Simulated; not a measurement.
A structure of ZrSe2 on GaSe (ZrSe2 octahedral (1T); with Se of the lower layer towards Se of the upper; layers strained to one cell) off equilibrium:

```
CELL_PARAMETERS angstrom
      3.77091     0.00000     0.00000
     -1.88546     3.26571     0.00000
      0.00000     0.00000    29.06000
ATOMIC_POSITIONS crystal
  Se 0.66667 0.33333 0.30970
  Ga 0.33333 0.66667 0.34997
  Ga 0.33333 0.66667 0.43462
  Se 0.66667 0.33333 0.47488
  Se 0.33333 0.66667 0.58156
  Zr 0.66667 0.33333 0.63593
  Se 0.00000 0.00000 0.69030
```

All values below come from PBE+D3(BJ) (plane waves to 420 eV, PAW). No spin–orbit coupling. Its k-point mesh 9×9×1, Fermi–Dirac width 0.01 eV. A dipole correction is on.

Q: What forces act on the atoms (eV/Å, in the order given)?

A: 
```csv
atom,Fx,Fy,Fz
Se1,0.000,0.000,-0.081
Ga2,0.000,0.000,0.176
Ga3,0.000,0.000,-0.162
Se4,0.000,0.000,0.060
Se5,0.000,0.000,-0.031
Zr6,0.000,0.000,-0.017
Se7,0.000,0.000,0.056
```
